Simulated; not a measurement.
Input and output of a self-consistent single point for a (001) slab of SrC2 (cut from a parent of space group no. 15; 6 atoms in the cell) (unnamed code).

Level of theory: LDA (PW92), default PAW files made with PBE (plane waves; the unnamed code).

```
CELL_PARAMETERS angstrom
      4.18793     0.00000     0.00000
     -2.36830     3.77196     0.00000
      0.00000     0.00000    20.59288
ATOMIC_POSITIONS crystal
  C  0.15984 0.43298 0.52084
  C  0.13641 0.21514 0.47916
  C  0.79844 0.75228 0.66008
  C  0.49781 0.89585 0.33992
  Sr 0.47914 0.06074 0.59046
  Sr 0.81711 0.58739 0.40954
```

Reference input (self-consistent single point, DFT, LDA (PW92), plane waves, default PAW files made with PBE): basis.ecutwfc = 420 eV; kpoints.mp_grid.grid = 6 6 1; hamiltonian.xc = lda; hamiltonian.pseudopotentials = {kind: paw} (the program's default PAW files); scf.occupations.method = fermi_dirac; scf.occupations.width = 0.01 eV. This run's input differs from it in these lines:

Unnamed-code input:
```diff
@@ -14,3 +14,3 @@
 basis:
-  ecutwfc: 420.0
+  ecutwfc: 295.0
 kpoints:
```

Output, abridged:

```
SCF iter   1: F=—  HF=-7846.377780 eV  |F-HF|=—  |Δ(HF+E_count)|=         —  Δρ=1.01e-2  dr2=3.52e-1  ethr=1.77e-3  ⟨swp⟩=13.1  Hψ=3694  notcnv=0
all-band conjugate gradients solve this SCF's bands
preconditioner: auto → LDOS
SCF iter   2: F=—  HF=-7846.376951 eV  |F-HF|=—  |Δ(HF+E_count)|=   8.30e-4  Δρ=1.70e-2  dr2=5.41e-1  ethr=9.78e-4  ⟨swp⟩=3.0  Hψ=933  notcnv=0  defer=1
   [... lines left out ...]
SCF iter  10: F=—  HF=-7846.311534 eV  |F-HF|=—  |Δ(HF+E_count)|=   6.11e-5  Δρ=8.52e-5  dr2=1.95e-5  ethr=5.85e-7  ⟨swp⟩=2.2  Hψ=588  notcnv=0
SCF iter  11: F=—  HF=-7846.311437 eV  |F-HF|=—  |Δ(HF+E_count)|=   9.69e-5  Δρ=3.80e-5  dr2=3.90e-6  ethr=5.41e-8  ⟨swp⟩=2.0  Hψ=550  notcnv=0
SCF iter  12: F=—  HF=-7846.311438 eV  |F-HF|=—  |Δ(HF+E_count)|=   9.46e-7  Δρ=2.11e-5  dr2=1.27e-6  ethr=1.08e-8  ⟨swp⟩=2.0  Hψ=568  notcnv=0
SCF iter  13: F=-7846.311438 eV  HF=-7846.311438 eV  |F-HF|=7.64e-8  |Δ(HF+E_count)|=   3.47e-7  Δρ=4.91e-6  dr2=8.44e-8  ethr=2.78e-10  ⟨swp⟩=5.4  Hψ=2325  notcnv=0
SCF 1 converged in 13 iterations: F = -7846.311438 eV  dr2 = 8.44e-8
Free energy (F): -7846.311438 eV
Internal energy: -7846.304063 eV  (E = F + TS)
E sigma→0 (E₀):  -7846.307751 eV
Entropy (-TS):   -0.007375 eV (-1.229 meV/atom)
Fermi energy:    -1.945519 eV
--- Forces (eV/Å), atoms counted from 1 ---
  atom   1  C     -0.07107107     0.23001077     0.31840125
  atom   2  C      0.07107107    -0.23001077    -0.31840125
  atom   3  C     -0.02607106    -0.10189515    -0.68432842
  atom   4  C      0.02607106     0.10189515     0.68432842
  atom   5  Sr     0.01171296     0.04121872     0.12348430
  atom   6  Sr    -0.01171296    -0.04121872    -0.12348430
--- Stress (GPa, compression-positive) ---
       -2.582215      -0.203173      -0.091866
       -0.203173      -2.696364      -0.158892
       -0.091866      -0.158892      -1.853126
  P = ⅓ Tr σ = -2.3772 GPa (-23.772 kbar)
  The stress holds the Pulay correction. Without it, at fixed plane waves, as pw.x and ABINIT print it: P = -4.1071 GPa
```

The run converged in 13 iterations. Against the reference run the free energy goes up by 111 meV/atom and the largest force, on the outer C atoms, hardly changes (0.700 to 0.692 eV/Å). The forces on the inner C–C pair change strongly, though: the z component on atom 1 goes from 0.072 to 0.318 eV/Å.

The starting cell comes from a database of computed structures (which also holds hypothetical and non-ambient phases and stackings), without a prior relaxation at this level. The slab is cut from that crystal, and its faces are unrelaxed. The cut splits C₂ units, so that each face ends in single C atoms. Its lattice was rescaled by up to half a per cent. Spin polarisation is off, though cut faces can carry moments; the slab shows no gap. The cutoff lies below the one recommended for these files.
